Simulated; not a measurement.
Sb under a change: pressure −1 GPa

The parent structure is Sb in the A7 type structure (space group R-3m, No. 166; a = 4.268 Å, c = 10.718 Å (hexagonal axes)).

Now apply this change: a negative pressure, −1 GPa.

All numbers come from PBEsol-D3(BJ) (PAW; 420 eV plane waves; no spin-orbit coupling). Settings: 13×13×13 k-points, 0.05 eV Fermi–Dirac smearing.

```json
[
 {"quantity": "volume per atom", "base": "28.19 Å³", "changed": "28.77 Å³", "shift": "+0.587 Å³"},
 {"quantity": "density", "base": "7.17 g/cm³", "changed": "7.03 g/cm³", "shift": "-0.146 g/cm³"},
 {"quantity": "lattice parameter a", "base": "426.8 pm", "changed": "428.9 pm", "shift": "+2.04 pm"},
 {"quantity": "c/a ratio", "base": "2.511", "changed": "2.527", "shift": "+0.016"},
 {"quantity": "shortest interatomic distance", "base": "291.0 pm", "changed": "291.6 pm", "shift": "+0.6 pm"},
 {"quantity": "enthalpy H = E + PV relative to the base's energy", "base": "–", "changed": "-0.18 eV/atom", "shift": "–"},
 {"quantity": "band gap", "base": "zero", "changed": "zero", "shift": "–"}
]
```

Final structure:

```xyz
2
Lattice="2.1444 1.2381 3.6124 -2.1444 1.2381 3.6124 0.0000 -2.4762 3.6124" Properties=species:S:1:pos:R:3 pbc="T T T"
Sb     0.0000     0.0000     2.5765
Sb     0.0000     0.0000     8.2608
```

Cost of the whole job for the changed cell (relaxation, final SCF and bands): about 40 core-seconds (a rough figure).

Spin-orbit coupling, missing from the scalar runs, can matter with Sb. Load acts through the strain it causes; cell and atoms are relaxed under it. No phonon test of stability was made.
